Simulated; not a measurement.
## Convergence test for Sr₂MnGe₂S₆O (P-42_1m, 24 atoms in the cell)

```yaml
crystal:
  lattice:
    - [9.51679, 0.00000, 0.00000]
    - [0.00000, 9.51679, 0.00000]
    - [0.00000, 0.00000, 6.19772]
  atoms:
    - { symbol: Sr, position: [0.15720, 0.65720, 0.50690] }
    - { symbol: Sr, position: [0.65720, 0.84280, 0.49310] }
    - { symbol: Sr, position: [0.84280, 0.34280, 0.50690] }
    - { symbol: Sr, position: [0.34280, 0.15720, 0.49310] }
    - { symbol: Mn, position: [0.00000, 0.00000, 0.00000], spin: 4.0 }
    - { symbol: Mn, position: [0.50000, 0.50000, 0.00000], spin: 4.0 }
    - { symbol: Ge, position: [0.62520, 0.12520, 0.91160] }
    - { symbol: Ge, position: [0.12520, 0.37480, 0.08840] }
    - { symbol: Ge, position: [0.37480, 0.87480, 0.91160] }
    - { symbol: Ge, position: [0.87480, 0.62520, 0.08840] }
    - { symbol: O, position: [0.00000, 0.50000, 0.19500] }
    - { symbol: O, position: [0.50000, 0.00000, 0.80500] }
    - { symbol: S, position: [0.63520, 0.13520, 0.25730] }
    - { symbol: S, position: [0.13520, 0.36480, 0.74270] }
    - { symbol: S, position: [0.36480, 0.86480, 0.25730] }
    - { symbol: S, position: [0.86480, 0.63520, 0.74270] }
    - { symbol: S, position: [0.06080, 0.18090, 0.25570] }
    - { symbol: S, position: [0.18090, 0.93920, 0.74430] }
    - { symbol: S, position: [0.93920, 0.81910, 0.25570] }
    - { symbol: S, position: [0.81910, 0.06080, 0.74430] }
    - { symbol: S, position: [0.56080, 0.31910, 0.74430] }
    - { symbol: S, position: [0.68090, 0.56080, 0.25570] }
    - { symbol: S, position: [0.43920, 0.68090, 0.74430] }
    - { symbol: S, position: [0.31910, 0.43920, 0.25570] }
```
(The spins are starting values, not results.)

Method of the run: PBEsol+U, default PAW files made with PBE (plane waves).

The starting cell comes from a database of published, mostly measured structures (it also holds non-ambient and calculated ones), without a prior relaxation at this level. Its lattice was rescaled by a random factor within 2.5 % of one. The magnetic order is the one reached from the typed start; others were not searched systematically. With U or open f shells several self-consistent states can exist. The program warned that, by what it read of turns of the moments, another magnetic order lies lower. The program's pressure includes its estimate of the finite-basis (Pulay) stress.

Held fixed: kpoints.mp_grid.grid = 2 2 3; hamiltonian.xc = pbesol; hamiltonian.pseudopotentials = {kind: paw} (the program's default PAW files); hamiltonian.hubbard.sites = [{species: Mn, l: d, u_eff: 3.9}] eV; magnetization.spin_polarized = true; scf.occupations.method = gaussian; scf.occupations.width = 0.02 Ry.

ΔF is the free energy per atom less that of the last row (46.3 Ry).

The first pressure column holds the program's estimate of the finite-basis (Pulay) stress, which hides part of the cutoff error; the other is without it.

These are the values that this program gave, and no reference: magnets with a U can end in a higher state.

The series runs over basis.ecutwfc = 12.5 Ry; 15.4 Ry; 18.4 Ry; 21.7 Ry; 24.6 Ry; 27.9 Ry; 30.9 Ry; 35.6 Ry; 40.1 Ry; 46.3 Ry.

Question: From which setting on does the largest force stay within 0.02 eV/Å of the last one?

Answer: From basis.ecutwfc = 24.6 Ry on; the one before it is off by 0.10 eV/Å.

```tsv
basis.ecutwfc	ΔF (meV/atom)	pressure (GPa)	largest force (eV/Å)	gap on the mesh (eV)	size of the net moment (μB/atom)	pressure at a fixed set of plane waves (GPa)	plane waves	iterations
12.5 Ry	7691.7	-0.16	0.280	–	0.42	-192.48	2833	13
15.4 Ry	2105.5	0.45	1.061	2.219	0.42	-66.88	3895	13
18.4 Ry	511.3	0.98	1.296	2.251	0.42	-20.25	5055	13
21.7 Ry	94.5	0.58	0.876	2.257	0.42	-4.33	6441	14
24.6 Ry	20.3	0.46	0.783	2.256	0.42	-0.73	7771	14
27.9 Ry	4.0	0.45	0.773	2.256	0.42	0.21	9383	15
30.9 Ry	1.28	0.44	0.774	2.256	0.42	0.39	10973	15
35.6 Ry	0.40	0.44	0.774	2.257	0.42	0.43	13571	15
40.1 Ry	0.15	0.44	0.773	2.257	0.42	0.44	16295	15
46.3 Ry	0.00	0.44	0.773	2.257	0.42	0.44	20153	15
```

Gaps are taken between levels on the mesh.

Left out of this page: 2 runs of the series stopped by limits of time or memory.

Keys are those of the program.
